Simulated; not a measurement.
Start of a relaxation of rock salt TiN, (001) cell, strained to AlN -3.0% (held in plane at the lattice of AlN strained by -3 %):

```
CELL_PARAMETERS angstrom
      2.79197     0.00000     0.00000
      0.00000     2.79197     0.00000
      0.00000     0.00000     4.46204
ATOMIC_POSITIONS crystal
  Ti 0.00000 0.00000 0.00000
  N  0.50000 0.50000 0.00000
  Ti 0.50000 0.50000 0.50000
  N  0.00000 0.00000 0.50000
```

All values below come from PBE (plane waves to 420 eV, PAW). Spin–orbit coupling is left out; the runs are not spin-polarised. Its k-point mesh 13×13×8, Fermi–Dirac width 0.05 eV.

Held fixed: cell quantities a, b, angles; free forces relaxed under 0.01 eV/Å.

### Question
What does it relax into, and how much energy is released?

### Answer
The energy falls by 0.014 eV, and the end has space group I4/mmm, which the start had and the run cannot lower.

```
CELL_PARAMETERS angstrom
      2.79197     0.00000     0.00000
      0.00000     2.79197     0.00000
      0.00000     0.00000     4.38831
ATOMIC_POSITIONS crystal
  Ti 0.00000 0.00000 0.00000
  N  0.50000 0.50000 0.00000
  Ti 0.50000 0.50000 0.50000
  N  0.00000 0.00000 0.50000
```
